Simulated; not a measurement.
InP under load (space group I-4m2), PBEsol with spin-orbit coupling, rigid bands. Condition of this run: biaxial stress xx = yy = -1 GPa (compression positive) (the target of the relaxation). Band gap 0.43 eV, N_c = 2.60e17 cm⁻³ and N_v = 6.89e18 cm⁻³ at 300 K, conductivity masses along z (a = (0.00, 2.97, 2.90) Å; b = (2.97, 0.00, 2.90) Å; c = (2.97, 2.97, 0.00) Å) of 0.0475 mₑ (electrons) and 0.292 mₑ (holes). Take k_BT = 0.02585 eV.

Problem. What thermal injection velocity √(2k_BT/πm) limits a ballistic channel along the direction named?

Solution. 2.47e7 cm/s for electrons and 9.96e6 cm/s for holes, a ratio of √(m_h/m_e) = 2.48, for dilute carriers.

Problem. Find the intrinsic carrier density and the intrinsic Fermi level.

Solution. n_i = √(N_c N_v) exp(−E_g/2k_BT) = 1.34e18 × exp(−8.32) = 3.3e14 cm⁻³. The level lies (k_BT/2) ln(N_v/N_c) = 42 meV from mid-gap (positive towards the conduction band). Each 0.1 eV added to the gap lowers n_i by a factor of 6.9.

Rigid bands with the computed gap; masses take one relaxation time for all states. PBEsol strongly underestimates the gap of InP, so this n_i is that of the computed bands and lies orders of magnitude above the real material's.
